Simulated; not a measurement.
CoTe2: strain tensor (xx, yy, zz, yz, xz, xy) = (−0.79, +0.29, −2.10, −0.81, −0.64, −0.53) %

The parent structure is CoTe2 (space group Pnnm, No. 58; a = 5.259 Å, b = 6.192 Å, c = 3.862 Å; non-magnetic). Axes: x, y, z lie along a, b, c of the conventional cell.

Now apply this change: the symmetric strain tensor [-0.0079 -0.0053 -0.0063; -0.0053 0.0029 -0.0081; -0.0063 -0.0081 -0.0210]; the atoms relax in the strained cell.

All numbers come from PBEsol (PAW; 420 eV plane waves; spin-orbit coupling left out). k-mesh 9×8×12 (Γ-centred); smearing 0.05 eV (Fermi–Dirac).

```csv
quantity,base,changed,shift
volume per atom,20.96 Å³,20.41 Å³,-0.55 Å³
space group,Pnnm (No. 58),P-1 (No. 2),–
energy relative to the base (free energy F),0 meV/atom,+8.8 meV/atom,+8.8 meV/atom
band gap,zero,zero,–
largest internal atomic displacement,–,0.022 Å,–
"stress (xx, yy, zz, yz, xz, xy; compression positive) (rough)",–,"(2.7, 1.2, 4.5, 0.7, 0.5, 0.7) GPa",–
```

Cost of the whole job for the changed cell (relaxation, final SCF and bands): roughly 12 core-minutes.

Without a gap, meshes like the base's 9×8×12 leave anisotropic stresses uncertain by several tenths of a GPa, and small strain energies with them. Whether these cells are dynamically stable was not tested. Starting moments died away, wholly or in part, for the base; another magnetic solution may exist. The final runs are not spin-polarised.
